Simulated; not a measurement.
## SnO, response to strain

The parent structure is SnO in the litharge type structure (space group P4/nmm, No. 129; a = 3.836 Å, c = 4.757 Å; layered, stacked along the Cartesian z axis). Axes: x, y, z lie along a, b, c of the conventional cell.

Strains are applied to the cell and any free atomic positions relax; under biaxial strain the out-of-plane vector relaxes too; under stress the whole cell relaxes.

Computed with PBE-D3(BJ)/PAW, scalar-relativistic without spin-orbit coupling, earlier PAW set.

Task: Only one of these has a band gap. Which?
(A) uniaxial stress, 2 GPa compression along x
(B) uniaxial strain ε_xx = −0.65 %
(C) biaxial strain +1.21 %, plane normal [001], relaxed out of plane
(D) uniaxial stress, 3 GPa compression along x

Result: C, biaxial strain +1.21 %, plane normal [001], relaxed out of plane. Computed: uniaxial strain ε_xx = −0.65 %: zero; uniaxial stress, 2 GPa compression along x: zero; biaxial strain +1.21 %, plane normal [001], relaxed out of plane: 0.18 eV; uniaxial stress, 3 GPa compression along x: zero

Stability under load was not tested beyond the relaxation. All final runs are without spin polarisation. The zero or small gap of SnO can change with the level of theory.
